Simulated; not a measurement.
System: BeS (model structure, started from the rocksalt type, Fm-3m, No. 225, 2 atoms in the cell). Method: PBE0 form with 10 % exact exchange (PAW).

Numerical settings: plane-wave cutoff 460 eV, 10×10×10 k mesh, Fermi–Dirac smearing 0.01 eV, scalar-relativistic PAW data made under PBE.

Cell (relaxed with PBEsol):

Space group Fm-3m (No. 225); a = b = c = 4.590 Å, α = β = γ = 90.00°

| atom | site | symmetry | x | y | z |
|---|---|---|---|---|---|
| S | 4a | m-3m | 0.0000 | 0.0000 | 0.0000 |
| Be | 4b | m-3m | 0.5000 | 0.5000 | 0.5000 |
(The calculation used a cell of 2 atoms; values per cell refer to that cell.)

Predict the band gap, smallest direct gap on the k points sampled and direct gap at Γ.


band gap: 1.55 eV (indirect)
smallest direct gap on the k points sampled: 5.00 eV
direct gap at Γ: 6.69 eV

Note: the relaxation could raise the start's symmetry but not lower it, so the cell can be a saddle point; cell and atoms aren't relaxed at this level (pressure 2.3 GPa).

Computed values are for the static lattice.

The result took about 2.4 core-minutes (a rough figure).

A model structure was made by putting elements into a prototype or built by hand; it is no filed structure, need not be a known phase, and can be a saddle point held by its symmetry.
